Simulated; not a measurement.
Start from InP in the zinc blende structure (space group F-43m, No. 216; a = 5.9595 Å).

Level of theory: plane-wave PAW DFT at the PBE level (unnamed code 420 eV), no SOC.

Carriers are added at fixed cell with a uniform background; the Fermi–Dirac width is that of 300 K.

One change was made to it. Results:

| quantity | base | after |
|---|---|---|
| valley order (the lowest conduction-band minima on the path, energy above the VBM, named in the base's zone) | Γ 0.44 eV; L along ⟨111⟩ 1.38 eV; X along ⟨100⟩ 1.85 eV | Γ 0.35 eV; L along ⟨111⟩ 1.25 eV; X along ⟨100⟩ 1.56 eV |
| Fermi level relative to the doped band's edge (positive inside the band; to 0.05 eV) | – | +1.85 eV |

Task: Which of these changes matches the shifts?
A. holes 7.0×10^21 cm⁻³
B. holes 3.0×10^21 cm⁻³
C. electrons 1.0×10^22 cm⁻³

Result: C, electrons 1.0×10^22 cm⁻³. For comparison, the Fermi level from band edge in the other runs: holes 3.0×10^21 cm⁻³ gives +0.45 eV; holes 7.0×10^21 cm⁻³ gives +0.70 eV.

Charged cell with a jellium background: band edges are those of the host's band count, energies are not comparable with the neutral cell, and many-body gap narrowing is missing. Band values are those at the edges of the band gap. Whether these cells are dynamically stable was not tested.
